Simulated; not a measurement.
Cubic perovskite BaZrO₃ was calculated with r²SCAN (PAW).

Numerical settings: plane-wave cutoff 600 eV, 6×6×6 k mesh, scalar-relativistic PAW data made under PBE.

Computed at the level's own relaxed cell.

Elastic tensor (GPa, Voigt notation, ions relaxed):

```
  319.1    85.5    85.5     0.0     0.0     0.0
   85.5   319.1    85.5     0.0     0.0     0.0
   85.5    85.5   319.1     0.0     0.0     0.0
    0.0     0.0     0.0    91.0     0.0     0.0
    0.0     0.0     0.0     0.0    91.0     0.0
    0.0     0.0     0.0     0.0     0.0    91.0
```

Task: Work out the Voigt, Reuss and Hill averages of the bulk and shear moduli, Young's modulus and Poisson's ratio from the printed constants.

Result: K_V = [C11 + C22 + C33 + 2(C12 + C13 + C23)]/9 = [957.3 + 2 × 256.5]/9 = 163.4 GPa. G_V = [957.3 − 256.5 + 3 × 273.0]/15 = 101.3 GPa. From the compliances S = C⁻¹, K_R = 163.4 and G_R = 99.8 GPa. Hill means: K = 163.4, G = 100.5 GPa. E = 9KG/(3K + G) = 250 GPa, ν = (3K − 2G)/(6K + 2G) = 0.24, K/G = 1.63.

Note: the relaxation could not lower the start's symmetry, so the cell can be a saddle point above a distorted one.

Computed values are for the static lattice.
